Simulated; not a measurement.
Start of a relaxation of Cu(Ga,Rh)O2 alloy cell Cu2GaRhO4 (delafossite start), prepared with a machine-learned potential:

```yaml
crystal:
  lattice:
    - [3.07092, 5.31899, 0.00000]
    - [3.05991, -5.31263, -0.00085]
    - [-1.53283, -0.88802, -5.75772]
  atoms:
    - { symbol: Ga, position: [0.50000, 0.25000, 0.50000] }
    - { symbol: Rh, position: [0.50000, 0.75000, 0.50000] }
    - { symbol: Ga, position: [0.00000, 0.25000, 0.50000] }
    - { symbol: Rh, position: [0.00000, 0.75000, 0.50000] }
    - { symbol: Cu, position: [0.00262, 0.50511, 0.00024] }
    - { symbol: Cu, position: [0.99739, 0.99489, 0.99976] }
    - { symbol: Cu, position: [0.50262, 0.50511, 0.00024] }
    - { symbol: Cu, position: [0.49738, 0.99489, 0.99976] }
    - { symbol: O, position: [0.11146, 0.06203, 0.32178] }
    - { symbol: O, position: [0.10299, 0.54530, 0.32136] }
    - { symbol: O, position: [0.61146, 0.06203, 0.32178] }
    - { symbol: O, position: [0.60299, 0.54530, 0.32136] }
    - { symbol: O, position: [0.88854, 0.43797, 0.67822] }
    - { symbol: O, position: [0.89701, 0.95470, 0.67864] }
    - { symbol: O, position: [0.38854, 0.43797, 0.67822] }
    - { symbol: O, position: [0.39701, 0.95470, 0.67864] }
```

Method: PBE (plane waves to 420 eV, PAW). Scalar-relativistic, without spin–orbit coupling. Its k-point mesh 5×4×4, Fermi–Dirac width 0.01 eV.

Held fixed: nothing of the cell; free forces relaxed under 0.03 eV/Å.

Q: What does it relax into, and how much energy is released?

A: The energy falls by 0.025 eV, and the end has space group C2/m, which the start had and the run cannot lower.

```yaml
crystal:
  lattice:
    - [3.07468, 5.32558, -0.00007]
    - [3.07896, -5.32805, -0.00503]
    - [-1.53326, -0.88988, -5.72250]
  atoms:
    - { symbol: Ga, position: [0.50000, 0.25000, 0.50000] }
    - { symbol: Rh, position: [0.50000, 0.75000, 0.50000] }
    - { symbol: Ga, position: [0.00000, 0.25000, 0.50000] }
    - { symbol: Rh, position: [0.00000, 0.75000, 0.50000] }
    - { symbol: Cu, position: [0.00289, 0.50541, 0.00073] }
    - { symbol: Cu, position: [0.99711, 0.99459, 0.99927] }
    - { symbol: Cu, position: [0.50289, 0.50541, 0.00073] }
    - { symbol: Cu, position: [0.49711, 0.99459, 0.99927] }
    - { symbol: O, position: [0.11051, 0.05933, 0.32336] }
    - { symbol: O, position: [0.10488, 0.54760, 0.32432] }
    - { symbol: O, position: [0.61051, 0.05933, 0.32336] }
    - { symbol: O, position: [0.60488, 0.54760, 0.32432] }
    - { symbol: O, position: [0.88949, 0.44067, 0.67664] }
    - { symbol: O, position: [0.89512, 0.95240, 0.67568] }
    - { symbol: O, position: [0.38949, 0.44067, 0.67664] }
    - { symbol: O, position: [0.39512, 0.95240, 0.67568] }
```
